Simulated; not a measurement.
**ZnS (model structure, started from the h-BN type, P6₃/mmc, No. 194, 4 atoms in the cell): properties by level of theory**

```tsv
level (code)	lattice constant a (Å)	lattice parameter c (Å)	formation enthalpy (eV/atom)
PBE	3.974	6.007	-0.655
PBEsol	…	5.682	-0.649
PBE-D3(BJ)	3.959	5.705	-0.652
```

Problem. Some entries are withheld; supply them.

Solution. 
- PBEsol, lattice constant a (Å): 3.945

The program's density-functional and Hartree–Fock values are scalar-relativistic unless marked +SOC, with PAW data made under PBE.

The computed numbers hold no vibrational or temperature effects.

A model structure was made by putting elements into a prototype or built by hand; it is no filed structure, need not be a known phase, and can be a saddle point held by its symmetry.
